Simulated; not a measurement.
**Response to strain in Sr3BiN**

The reference is Sr3BiN in the anti-perovskite structure (space group Pm-3m, No. 221; a = 5.224 Å; a cell from a computed database, its experimental status unchecked).

Strains are applied to the cell and any free atomic positions relax.

Computed with r2SCAN (PAW; 500 eV plane waves; no SOC), earlier PAW set.

```json
[
 {"isotropic strain (%)": "-3.34", "band gap (eV)": "0.40"},
 {"isotropic strain (%)": "-2.35", "band gap (eV)": "?"},
 {"isotropic strain (%)": "0", "band gap (eV)": "0.60"},
 {"isotropic strain (%)": "1.59", "band gap (eV)": "0.67"}
]
```

Fit E_g = E₀ + Dε (ε in %) to the rows shown and predict the withheld row.

Least squares on the printed values gives E₀ = 0.59 eV, D = 55.6 meV per % of strain (largest residual 0.01 eV); this predicts 0.46 eV, and the run gives 0.47 eV, in agreement.

Spin-orbit coupling, missing from the scalar runs, can matter with Bi. Stability against distortions was not tested.
